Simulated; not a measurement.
Start from an 8-atom supercell of InCuS2 in the chalcopyrite structure (space group I-42d, No. 122; a = 5.4832 Å, c = 11.0438 Å) at its relaxed geometry.

Level of theory: PBEsol, PAW, cutoff 420 eV, spin-orbit coupling left out.

Before the change:

Pressure: 0.0 GPa

Modification: one In atom is replaced by S, atoms relaxed at fixed cell, starting from a slightly rattled geometry.

Q: Estimate the effect on the largest displacement of a host atom from its site in the perfect cell.

A: The largest displacement of a host atom from its site in the perfect cell comes out as 0.23 Å.

Q: Estimate the effect on the pressure.

A: The pressure goes from zero to -1.0 GPa.

Q: How does this affect the shift of the substituted atom off its lattice site?

A: The shift of the substituted atom off its lattice site comes out as 0.64 Å.

The cell is small, so the values are those of an ordered compound at a high defect concentration; dilute-limit values will differ. The mesh was chosen for an insulator and is coarse for the gapless case. The final runs are not spin-polarised. The defect cell is not spin-polarised.
